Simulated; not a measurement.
Start of a relaxation of zinc blende ZnS, (001) cell, strained to ZnTe (held in plane at the lattice of ZnTe):

```
CELL_PARAMETERS angstrom
      4.36992     0.00000     0.00000
      0.00000     4.36992     0.00000
      0.00000     0.00000     4.93900
ATOMIC_POSITIONS crystal
  Zn 0.00000 0.00000 0.00000
  S  0.50000 0.00000 0.25000
  Zn 0.50000 0.50000 0.50000
  S  0.00000 0.50000 0.75000
```

Computed with PBE (plane waves to 420 eV, PAW). No spin–orbit coupling. Its k-point mesh 7×7×6, Fermi–Dirac width 0.01 eV.

Held fixed: cell quantities a, b, angles; free forces relaxed under 0.01 eV/Å.

Question: What does it relax into, and how much energy is released?

Answer: The energy falls by 0.094 eV, and the end has space group I-4m2, which the start had and the run cannot lower.

```
CELL_PARAMETERS angstrom
      4.36992     0.00000     0.00000
      0.00000     4.36992     0.00000
      0.00000     0.00000     4.51467
ATOMIC_POSITIONS crystal
  Zn 0.00000 0.00000 0.00000
  S  0.50000 0.00000 0.25000
  Zn 0.50000 0.50000 0.50000
  S  0.00000 0.50000 0.75000
```
